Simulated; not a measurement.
Start of a relaxation of (Hf,Zr,Si)OO alloy cell Hf3Zr2O16Si3 (polar orthorhombic (Pca2_1) start), prepared with a machine-learned potential:

```xyz
24
Lattice="-0.4415 4.5831 4.9309 -0.1303 -4.8441 5.1923 5.7952 -4.8618 -0.1484" Properties=species:S:1:pos:R:3 pbc="T T T"
Hf     0.0291    -3.9573     6.1600
Hf    -0.1203     0.9410     5.8270
Zr     5.0725    -6.4362     3.4390
Si     5.3196    -1.5995     3.2097
Si     1.9254     1.0384     3.5032
Zr     2.4277    -3.6104     3.6259
Si     2.6818    -0.8844     5.6713
Hf     3.0446    -6.0492     6.2294
O      1.7247    -4.7740     7.1189
O      1.6365    -0.1130     6.6941
O      3.7930    -4.8501     4.6916
O      3.1018    -0.0367     4.3219
O      0.5745     0.0162     4.1416
O      0.8163    -4.8978     4.4637
O      4.5573    -5.2291     1.6429
O      4.7933    -5.2990     7.1497
O      2.9530    -2.7656     8.0242
O      3.7223    -2.4121     2.5995
O      1.6871     1.9801     5.0219
O      2.0649    -2.3667     5.2719
O      4.9477    -7.2133     5.3168
O      4.9036    -2.3149     4.7015
O      0.4277    -2.7515     7.8654
O      0.7792    -2.5897     2.6515
```

Method: PBE (plane waves to 420 eV, PAW). Scalar-relativistic, without spin–orbit coupling. Its k-point mesh 4×4×4, Fermi–Dirac width 0.01 eV.

Held fixed: nothing of the cell; free forces relaxed under 0.03 eV/Å.

### Question
What does it relax into, and how much energy is released?

### Answer
The energy falls by 0.149 eV, and the end has space group P1.

```xyz
24
Lattice="-0.6579 4.6542 4.9393 -0.2333 -4.9940 5.2672 5.7591 -5.0500 -0.3015" Properties=species:S:1:pos:R:3 pbc="T T T"
Hf    -0.2618    -4.1109     6.1361
Hf    -0.2972     0.8231     5.8729
Zr     5.0482    -6.7517     3.3138
Si     5.1165    -1.7848     3.0127
Si     1.7256     1.0543     3.4831
Zr     2.5463    -3.5703     3.6472
Si     2.4180    -0.9368     5.6957
Hf     2.6884    -6.1046     6.1689
O      1.4110    -4.9344     7.2159
O      1.4105    -0.1785     6.7519
O      3.6071    -5.0589     4.6554
O      2.9885    -0.0223     4.4144
O      0.4926    -0.0679     4.1868
O      0.7156    -5.1816     4.5969
O      4.5165    -5.5036     1.6218
O      4.5295    -5.5304     7.0668
O      2.6818    -2.9864     8.0264
O      3.5647    -2.4517     2.3276
O      1.4347     1.9685     4.9662
O      1.9293    -2.4307     5.2168
O      4.9547    -7.4147     5.1692
O      4.5479    -2.6684     4.4310
O      0.1377    -2.9271     7.9109
O      0.7645    -2.7162     2.6465
```
